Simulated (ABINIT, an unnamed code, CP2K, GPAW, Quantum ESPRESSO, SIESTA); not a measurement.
## Code comparison for Sn (I4_1/amd, 2 atoms in the cell)

Self-consistent single point.

```xyz
2
Lattice="-2.9150 2.9150 1.5900 2.9150 -2.9150 1.5900 2.9150 2.9150 -1.5900" Properties=species:S:1:pos:R:3 pbc="T T T"
Sn     2.9150     0.0000     0.7950
Sn     0.0000     0.0000     0.0000
```

Shared settings, as the unnamed code writes them: kpoints.mp_grid.grid = 8 8 8; scf.occupations.method = gaussian; scf.occupations.width = 0.1 eV. Potentials and cutoffs stand in the table.

```csv
code,model,pressure (GPa),cutoff
ABINIT,"PBEsol, norm-conserving pseudopotentials (PseudoDojo nc-sr-04 PBEsol standard)",-0.30,36 Ha
unnamed code,"PBEsol, default PAW files made with PBE",-0.30,default
SIESTA,"GGA PBEsol, numerical atomic orbitals DZP, PseudoDojo PBEsol standard norm-conserving potentials (rewritten from UPF to PSML)",0.49,grid 350 Ry
Quantum ESPRESSO,"PBEsol, GBRV 1.5 ultrasoft (PBESOL) pseudopotentials",-0.40,40 Ry
GPAW,"PBEsol, GPAW PAW datasets PBEsol (made by gpaw-setup)",-0.67,550 eV
CP2K,"PBEsol, GPW, DZVP-MOLOPT-SR-GTH basis, GTH-PBE potentials (GTH_POTENTIALS)",3.31,grid 400 Ry
```

The spread over the programs that give each value: pressure within 3.98 GPa.

SIESTA and CP2K use small atom-centred bases, whose incompleteness enters pressures, forces and empty levels differently from a plane-wave cutoff. The unnamed code's pressure is given at a fixed set of plane waves, as the other plane-wave codes print theirs; with its correction for the finite basis it is -0.27 GPa. In the pressure, CP2K (by 3.66) lies more than 1 GPa from the median of the plane-wave programs. Its basis is not the only difference: its potential was made for PBE and keeps tin's 4d electrons in the core, while SIESTA, Quantum ESPRESSO and GPAW treat them as valence. These runs don't separate the causes.

The starting cell has typed, rounded lattice constants, without a prior relaxation at this level.

Left out of this page: Elk and FLEUR (not drawn, or without a comparable value).

Keys are those of the unnamed code.
